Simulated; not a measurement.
# GaSb, alloy series

The reference is GaSb in the zinc blende structure (space group F-43m, No. 216; a = 6.132 Å).

The other end (x = 1) is ZnSb in the zinc blende structure (space group F-43m, No. 216; a hypothetical phase, not in the database extracts checked): 27.61 Å³/atom, gap zero; this end may not be an ambient phase.

Zn replaces a fraction x of Ga; each row is one arrangement (x, atoms in the cell, starting space group or random), fully relaxed.

All numbers come from an electronic-structure code, r2SCAN, PAW, cutoff 500 eV, spin-orbit coupling left out.

Notes on the quantities. mixing energy: to 0.01 eV only: unlike meshes or grids; against an end that may be hypothetical.

```
case                             density  mixing energy  shortest interatomic distance
----------------------------  ----------  -------------  -----------------------------
base                          5.51 g/cm³              –                     5.018 bohr
x(Zn) = 0.25, 8 atoms, I-42m  5.55 g/cm³  -0.01 eV/atom                     4.951 bohr
x(Zn) = 0.25, 8 atoms, P-4m2  5.54 g/cm³  -0.01 eV/atom                     4.979 bohr
x(Zn) = 0.25, 8 atoms, Amm2   5.55 g/cm³  -0.01 eV/atom                     4.950 bohr
x(Zn) = 0.5, 4 atoms, R3m     5.58 g/cm³  -0.01 eV/atom                     4.968 bohr
x(Zn) = 0.5, 4 atoms, P-4m2   5.58 g/cm³              ?                              ?
x(Zn) = 0.5, 8 atoms, P-4m2   5.58 g/cm³  -0.01 eV/atom                     4.964 bohr
x(Zn) = 0.667, 6 atoms, P3m1  5.60 g/cm³   0.00 eV/atom                     4.906 bohr
```

**Question.** Fill in the withheld entries from the trend.

**Answer.** 
- x(Zn) = 0.5, 4 atoms, P-4m2, mixing energy: -0.02 eV/atom
- x(Zn) = 0.5, 4 atoms, P-4m2, shortest interatomic distance: 4.976 bohr

These are small ordered cells, not random alloys; other orderings at the same x differ. Spin-orbit coupling, missing from the scalar runs, can matter with Sb. Stability against distortions was not tested. The final runs are not spin-polarised. An odd electron count without spin: ZnGa3Sb4, ZnSb and ZnGaSb2.
